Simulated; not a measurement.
**Generalised stacking-fault line: ZrC (rock salt), {111} plane, cut in the gap of 1.36 Å between C and Zr layers, slip along 1/2<110>**

Calculation: PBE (plane waves to 420 eV, PAW).

One fault in a tilted periodic cell of 12 layers (16.312 Å high, held); atoms relax along the normal alone, which with the held height raises the peaks somewhat. Slip vector 3.330 Å long. k-points: Γ-centred 14×14×3 mesh; occupations: Fermi-Dirac, 0.10 eV; spin polarisation not allowed. Spin-orbit coupling is left out.

```csv
fraction of slip,γ (mJ/m²)
0.000,0
0.083,328
0.167,1097
0.250,1969
0.333,2724
0.417,3227
0.500,3402
0.583,3227
0.667,2724
0.750,1969
0.833,1097
0.917,328
```

- highest fault energy on the line: 3400 mJ/m² at 0.50 of the slip
- inner minima (faults that can rest on this line): none on the points computed
- steepest rise (ideal shear stress of rigid slip, from neighbouring points): 31 GPa
- pressure of the held cell at the peak: 6.25 GPa
